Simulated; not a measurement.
**TiB2: biaxial strain −4.37 %, plane normal [001], relaxed out of plane**

The parent structure is TiB$_{2}$ (space group P6/mmm, No. 191; a = 3.017 Å, c = 3.185 Å). Axes: x lies along a and z along c of the hexagonal cell.

Now apply this change: biaxial strain −4.37 %, plane normal [001], relaxed out of plane (Cartesian); in-plane vectors clamped, the third vector and the atoms free.

All numbers come from PBEsol, PAW, 420 eV (scalar-relativistic without spin-orbit coupling). Settings: 13×13×10 k-points, 0.05 eV Fermi–Dirac smearing.

| quantity | base | changed | shift |
|---|---|---|---|
| volume per atom | 8.37 Å³ | 7.82 Å³ | -0.55 Å³ |
| space group | P6/mmm (No. 191) | P6/mmm (No. 191) | – |
| shortest interatomic distance | 1.742 Å | 1.666 Å | -0.076 Å |
| pressure (mean of the normal stresses, compression positive) | 0.0 GPa | 24.0 GPa | +24.0 GPa |
| band gap | zero | zero | – |
| out-of-plane strain (rough) | – | +2.14 % | – |

Final structure (turned so that z lies along the plane normal):

```
CELL_PARAMETERS angstrom
      2.88552     0.00000     0.00000
      1.44276     2.49894     0.00000
      0.00000     0.00000     3.25328
ATOMIC_POSITIONS crystal
  Ti 0.00000 0.00000 0.00000
  B  0.33333 0.33333 0.50000
  B  0.66667 0.66667 0.50000
```

A case with no gap was solved on a k-mesh chosen for an insulator, which is coarse for it. Without a gap, meshes like the base's 13×13×10 leave anisotropic stresses uncertain by several tenths of a GPa, and small strain energies with them. Stability against distortions was not tested. The final runs are not spin-polarised.
